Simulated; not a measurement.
## Step by step: formation energy of CuCl (zinc blende, F-43m) from the elements

Consider the formation energy of CuCl (zinc blende, F-43m) from the elements. Reaction: Cu (fcc) + 1/2 Cl2 (gas) → CuCl (zinc blende). The sign is products less reactants. The value is per atom of the solid.

CuCl (zinc blende, F-43m), 2 atoms in the cell; spin state with PBE: run without spin. Conventional cell: a = b = c = 5.4214 Å, α = β = γ = 90.00°.

Setting: static, neutral cells (PAW) whose structures rest at the PBE level. The program runs with its PAW set soft_1. Other levels take these structures. The lattices are those relaxed with PBE, so at other levels the solids can be strained, which adds to the spread. A dispersion term (D3(BJ), or D4 for r2SCAN) was computed beside these levels and is taken off wherever the name lacks it. Space groups of crystals are read within 0.01 Å. The d electrons get no Hubbard U.

Total energies of the cells in eV, at zero smearing width. They compare only within one column; the weights balance every element.

| cell | atoms | weight | r2SCAN | LDA |
|---|---|---|---|---|
| CuCl (zinc blende) | 2 | +2 | -7715.86576 | -7600.46892 |
| Cu (fcc) | 1 | −2 | -6631.24392 | -6555.67200 |
| Cl2 (gas) | 2 | −1 | -2167.02949 | -2087.52267 |

r2SCAN: 2 × (-7715.86576) − 2 × (-6631.24392) − (-2167.02949) = -2.214 eV; dividing by 4 atoms gives -0.55 eV/atom.

LDA: 2 × (-7600.46892) − 2 × (-6555.67200) − (-2087.52267) = -2.071 eV; dividing by 4 atoms gives -0.52 eV/atom.

What follows from the r2SCAN value: A formula unit of CuCl has 2 atoms, so it forms with -0.5536 × 2 = -1.107 eV, or -106.8 kJ/mol at 96.485 kJ/mol per eV.
